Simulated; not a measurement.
## Effect of biaxial strain +0.42 %, plane normal [111], relaxed out of plane on CdTe

Base system: CdTe in the zinc blende structure (space group F-43m, No. 216; a = 6.618 Å). Axes: x, y, z lie along the cube axes.

The change: biaxial strain +0.42 %, plane normal [111], relaxed out of plane (Cartesian); in-plane vectors clamped, the third vector and the atoms free.

All numbers come from Kohn–Sham DFT with the PBE functional, run with PAW and 420 eV plane waves, no spin-orbit coupling. Γ-centred 9×9×9 mesh, Fermi–Dirac width 0.05 eV.

```csv
quantity,base,changed,shift
volume per atom,36.23 Å³,36.42 Å³,+0.19 Å³
shortest interatomic distance,2.866 Å,2.867 Å,+0.001 Å
energy relative to the base (free energy F),0 meV/atom,+0.3 meV/atom,+0.3 meV/atom
"pressure (mean of the normal stresses, compression positive)",0.00 GPa,-0.18 GPa,-0.18 GPa
band gap,0.59 eV,0.55 eV,-0.04 eV
gap character,direct at Γ,direct at Γ,–
electron mass,0.053 mₑ (at Γ),0.052 mₑ (at Γ),–
"valence-band top at Γ (three highest levels, from the VBM)","0.00, 0.00, 0.00 eV","0.00, -0.03, -0.03 eV",–
"valley order (the lowest conduction-band minima on the path, energy above the VBM, named in the base's zone)",Γ 0.59 eV; L along ⟨111⟩ 1.76 eV,Γ 0.55 eV; L along [111] 1.69 eV; L along [1-1-1] 1.75 eV,–
out-of-plane strain,–,-0.31 %,–
mean in-plane stress (compression positive),–,-0.3 GPa,–
```

Final structure (turned so that z lies along the plane normal):

```yaml
crystal:
  lattice:
    - [4.69931, 0.00000, 0.00000]
    - [2.34965, 4.06972, 0.00000]
    - [2.34965, -1.35657, 3.80916]
  atoms:
    - { symbol: Cd, position: [0.00090, 0.99955, 0.99866] }
    - { symbol: Te, position: [0.49910, 0.25045, 0.75134] }
```

With Te present, leaving out spin-orbit coupling can change the band edges. Masses are band curvatures over ±0.01 Å⁻¹ around the edge. Whether these cells are dynamically stable was not tested. Labels are those of the standard path for the cell's own space group.
